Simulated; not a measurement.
Thermal properties of AlP (zinc blende, F-43m) at 300 K from the quasi-harmonic free energy (plane waves, PAW), for several functionals and conditions. The first row is the reference, at zero pressure. Dynamical quadrupoles are not included, which affects long acoustic waves in this non-centrosymmetric crystal.

```tsv
run	q mesh / k mesh	V (Å³/atom)	α_L (10⁻⁶/K)	bulk modulus B_T (GPa)	γ	C_P (J/mol/K)
LDA	5×5×5 / 10×10×10	20.17	3.0	86.8	0.47	41.2
LDA, coarser phonon mesh (3×3×3)	3×3×3 / 9×9×9	20.16	2.8	86.8	0.42	41.2
PBE	5×5×5 / 10×10×10	21.02	[?]	[?]	0.56	41.7
LDA, pressure 15 GPa	5×5×5 / 10×10×10	17.65	-2.2	139	-0.50	38.9
LDA, pressure 5 GPa	5×5×5 / 10×10×10	19.15	1.3	106	0.23	40.3
```

Complete the blanks.


- PBE, α_L (10⁻⁶/K): 3.8
- PBE, bulk modulus B_T (GPa): 79.7

No phase change or melting is allowed for: the numbers belong to this structure as given.

The program is a first-principles code.
